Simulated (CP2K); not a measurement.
# How a calculation on Na (P6_3/mmc, 2 atoms in the cell) responds to its settings

```cif
data_Na2
_chemical_formula_sum 'Na2'
_space_group_name_H-M_alt 'P63/mmc'
_space_group_IT_number 194
_space_group_name_Hall '-P 6c 2c'
_cell_length_a 3.68877
_cell_length_b 3.68877
_cell_length_c 6.26919
_cell_angle_alpha 90.000
_cell_angle_beta 90.000
_cell_angle_gamma 120.000
loop_
_atom_site_label
_atom_site_type_symbol
_atom_site_symmetry_multiplicity
_atom_site_Wyckoff_symbol
_atom_site_fract_x
_atom_site_fract_y
_atom_site_fract_z
_atom_site_occupancy
Na1 Na 2 c 0.33333 0.66667 0.25000 1
```

Base run A: PBE, GPW, DZVP-MOLOPT-SR-GTH basis, GTH-PBE potentials (GTH_POTENTIALS) (CP2K), self-consistent single point.

Its settings: CUTOFF = 950 Ry; REL_CUTOFF = 50 Ry; SMEAR/METHOD = METHFESSEL_PAXTON; SIGMA = 0.272 eV; KPOINTS/SCHEME = MONKHORST-PACK 8 8 5; GAMMA_CENTERED = T; XC_FUNCTIONAL = PBE; Na/BASIS_SET = DZVP-MOLOPT-SR-GTH; Na/POTENTIAL = GTH-PBE-q9; METHOD = GPW; EPS_DEFAULT = 1e-11; NGRIDS = 5; SCF_GUESS = ATOMIC; EPS_SCF = 1e-06; MAX_SCF = 100; ADDED_MOS = 4; MIXING/METHOD = BROYDEN_MIXING; MIXING/ALPHA = 0.3; MIXING/NBUFFER = 10.

The starting cell comes from a database of computed structures (which also holds hypothetical and non-ambient phases and stackings), without a prior relaxation at this level. Values carry the incompleteness of an atom-centred basis.

ΔF is the free energy per atom less that of run A. Symmetry makes the true forces on these sites zero, so the largest force listed is a numerical residue and not a pull on the atoms. 

Run A gave: pressure (GPa) 0.38; largest force (eV/Å) 0.006; TS (meV/atom) 0.2.

Runs:
- B: SMEAR/METHOD: METHFESSEL_PAXTON → GAUSSIAN; SIGMA: 0.272 eV → 0.05 eV
- C: SMEAR/METHOD: METHFESSEL_PAXTON → GAUSSIAN; SIGMA: 0.272 eV → 0.1 eV
- D: SMEAR/METHOD: METHFESSEL_PAXTON → FERMI_DIRAC; SIGMA: 0.272 eV → default; ELECTRONIC_TEMPERATURE: default → 1160.45 K
- E: SMEAR/METHOD: METHFESSEL_PAXTON → FERMI_DIRAC; SIGMA: 0.272 eV → default; ELECTRONIC_TEMPERATURE: default → 3481.36 K
- F: SMEAR/METHOD: METHFESSEL_PAXTON → MARZARI_VANDERBILT; SIGMA: 0.272 eV → 0.1 eV
- G: SMEAR/METHOD: METHFESSEL_PAXTON → MARZARI_VANDERBILT; SIGMA: 0.272 eV → 0.2 eV

Q: What does run D change against A?

A: The free energy drops by 9.0 meV/atom, the pressure hardly changes (0.38 to 0.40 GPa) and the largest force stays at 0.006 eV/Å.

Q: What does run C change against A?

A: The free energy goes down by 1.8 meV/atom, the pressure stays at 0.38 GPa and the largest force stays at 0.006 eV/Å.

| run | ΔF (meV/atom) | pressure (GPa) | largest force (eV/Å) | TS (meV/atom) |
|---|---|---|---|---|
| A | 0.00 | 0.38 | 0.006 | 0.2 |
| B | -0.65 | 0.38 | 0.006 | 1.1 |
| C | -1.76 | 0.38 | 0.006 | 2.4 |
| D | -9.0 | 0.40 | 0.006 | 17.5 |
| E | -73.8 | 0.53 | 0.005 | 139.7 |
| F | -0.03 | 0.38 | 0.006 | -0.3 |
| G | 0.69 | 0.38 | 0.006 | -0.8 |
